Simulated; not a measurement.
The parent structure is MgO in the rock salt structure (space group Fm-3m, No. 225; a = 4.214 Å).

Calculations: PBEsol (PAW, no SOC).

Before the change:

- Gap between the host's bands: 4.62 eV
- Gap character: direct at Γ

Modification: hole doping at 7.0×10^21 cm⁻³ (0.131 per cell), with a uniform compensating background at fixed cell and a 300 K Fermi–Dirac width.

Q: How does this affect the gap between the host's bands?

A: The gap between the host's bands increases by 0.24 eV to 4.86 eV.

Q: How does this affect the Fermi level from band edge?

A: The Fermi level relative to the doped band's edge (positive inside the band; to 0.05 eV) comes out as +0.25 eV.

Q: What does the calculation give for the gap character after the change?

A: The gap character remains direct at Γ.

Carriers are added with a uniform compensating background; total energy and stress of such cells depend on the potential's zero and are not compared. No symmetry-breaking start was tried, so stability is untested.
